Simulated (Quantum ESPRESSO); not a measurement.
# Quick settings and what they miss: SiC (P6_3mc, 12 atoms in the cell)

Self-consistent single point.

```xyz
12
Lattice="3.0477 0.0000 0.0000 -1.5238 2.6394 0.0000 0.0000 0.0000 14.9562" Properties=species:S:1:pos:R:3 pbc="T T T"
Si     0.0000     1.7596    12.4583
Si     1.5239     0.8798     4.9803
Si     1.5239     0.8798     9.9683
Si     0.0000     1.7596     2.4902
Si     0.0000     0.0000     7.4740
Si     0.0000     0.0000    14.9521
C      0.0000     0.0000    13.0772
C      0.0000     0.0000     5.5991
C      0.0000     1.7596    10.5890
C      1.5239     0.8798     3.1109
C      1.5239     0.8798     8.0991
C      0.0000     1.7596     0.6210
```

Computed with PBE, GBRV 1.5 ultrasoft (PBE) pseudopotentials (plane waves; Quantum ESPRESSO).

Base settings: ecutwfc = 40 Ry; ecutrho = 200 Ry; occupations = smearing; smearing = gauss; degauss = 0.0036749 Ry; potentials = {Si: si_pbe_v1.uspp.F.UPF, C: c_pbe_v1.2.uspp.F.UPF}; K_POINTS = automatic 10 10 2 0 0 0; conv_thr = 1e-08 Ry; mixing_beta = 0.7.

Tight run (finer mesh or higher cutoff; not a proven limit): ecutwfc: 40 Ry → 56 Ry; ecutrho: 200 Ry → 280 Ry; conv_thr: 1e-08 Ry → 7.3e-11 Ry; K_POINTS: automatic 10 10 2 0 0 0 → automatic 14 14 3 0 0 0. It gave top of the valence band (on the code's own zero) 9.90 eV; gap on the k-point mesh 2.03 eV; pressure 10.55 GPa; largest force (vector length) 0.017 eV/Å.

Quick runs, as changes from the base:
- A: the base itself
- B: smearing: gauss → mp; degauss: 0.0036749 Ry → 0.036749 Ry; K_POINTS: automatic 10 10 2 0 0 0 → automatic 4 4 4 0 0 0
- C: ecutwfc: 40 Ry → 24 Ry; ecutrho: 200 Ry → 120 Ry; degauss: 0.0036749 Ry → 0.0147 Ry; conv_thr: 1e-08 Ry → 7.3e-06 Ry; K_POINTS: automatic 10 10 2 0 0 0 → automatic 6 6 6 1 1 1
- D: ecutwfc: 40 Ry → 32 Ry; ecutrho: 200 Ry → 160 Ry; degauss: 0.0036749 Ry → 0.019992 Ry; K_POINTS: automatic 10 10 2 0 0 0 → automatic 2 2 2 1 1 1
- E: ecutwfc: 40 Ry → 32 Ry; ecutrho: 200 Ry → 160 Ry; smearing: gauss → fd; degauss: 0.0036749 Ry → 0.036749 Ry; pseudopotentials: {Si: si_pbe_v1.uspp.F.UPF, C: c_pbe_v1.2.uspp.F.UPF} → {Si: si_lda_v1.uspp.F.UPF, C: c_lda_v1.2.uspp.F.UPF}; K_POINTS: automatic 10 10 2 0 0 0 → automatic 6 6 6 1 1 1 [LDA (PZ)]
- F: ecutwfc: 40 Ry → 28 Ry; ecutrho: 200 Ry → 140 Ry; K_POINTS: automatic 10 10 2 0 0 0 → automatic 4 4 4 0 0 0

Energies are extrapolated to zero smearing width, which holds to low order in the width alone (under cold and Methfessel-Paxton smearing the free energy itself is taken).

Dashes: gap of D, left out as unsure on this mesh or at this smearing; time of D, F, under 30 s; energy of E, another energy zero; gap of E, no gap found.

Gaps are read on each run's own mesh, which may miss the band edges.

† marks runs with another functional, U, potentials or spin treatment: their distance from the tight run is not a convergence error alone.

The count of work is k-points × plane waves × bands × iterations; it is no time. Core times come from one kind of shared machine and are given to one figure; runs under 30 s give none.

The starting cell comes from a database of computed structures (which also holds hypothetical and non-ambient phases and stackings), without a prior relaxation at this level. Its lattice was rescaled by a random factor within 2.5 % of one. In the base run, with a pressure of about 10 GPa the cell is away from its equilibrium volume at this level.

| run | energy less tight (meV/atom) | pressure less tight (GPa) | largest miss in a force vector (eV/Å) | gap on the mesh less tight (eV) | count of work / tight | core time / tight (rough) |
|---|---|---|---|---|---|---|
| A | 2.4 | -0.12 | 0.001 | -0.001 | 0.30 | 0.3 |
| B | 34.3 | 0.07 | 0.048 | -0.024 | 0.13 | 0.1 |
| C | 13.8 | -1.30 | 0.004 | 0.252 | 0.11 | 0.1 |
| D | -149.2 | -0.97 | 0.100 | – | 0.015 | – |
| E† | – | -7.79 | 0.055 | – | 0.30 | 0.3 |
| F | 37.9 | 0.19 | 0.046 | -0.023 | 0.075 | – |

Among the runs at the tight run's level, the energy misses run from 2.4 to 149.2 meV/atom.
